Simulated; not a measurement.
Cost and result by functional for the adsorption energy of H on the 1x1 (001) surface of C54 TiSi2 (cut with top plane 2 Si + Ti), one in a 1x1 cell, started at the site 'hollow Si-Si-Ti #2', in the program (plane waves, PAW). Single points on the PBE structure, on one kind of machine; costs are rough ratios of the slab run's core time (references not counted) to the cheapest single point. r2SCAN's cost holds its higher cutoff (500 against 420 eV). Differences are taken against r2SCAN for comparison alone: no measured value is at hand, so the table doesn't rank accuracy.

Host crystal: C54 TiSi2, a metal or without a clear band gap (PBE).

Slab: 13 atoms, 6.4 Å thick at the start under the adsorbate (thin: gaps and levels are the slab's own); k 8x8x1, smearing 0.1 eV, dipole-corrected; 6 atoms held, the rest relaxed; no symmetry held; no spin, no spin-orbit, no U, no dispersion correction. At the end it is bonded to Si + Ti. In PBE it is, or lies within 0.03 eV of, the lowest of the starts that converged. These notes are the PBE run's. Adsorption energies are against ½ H2(g). A negative adsorption energy means that the adsorbate is more stable on the surface than in its reference.

```csv
functional,relative cost,adsorption energy (eV),less r2SCAN (eV)
RPBE,1,-0.04,0.13
r2SCAN,2,-0.17,0.00
PBE (the relaxed run's value),–,-0.15,0.02
```

The values span 0.13 eV, while the single points' costs differ by a factor of roughly 2. Differences are of unrounded values.

The program is an electronic-structure code.
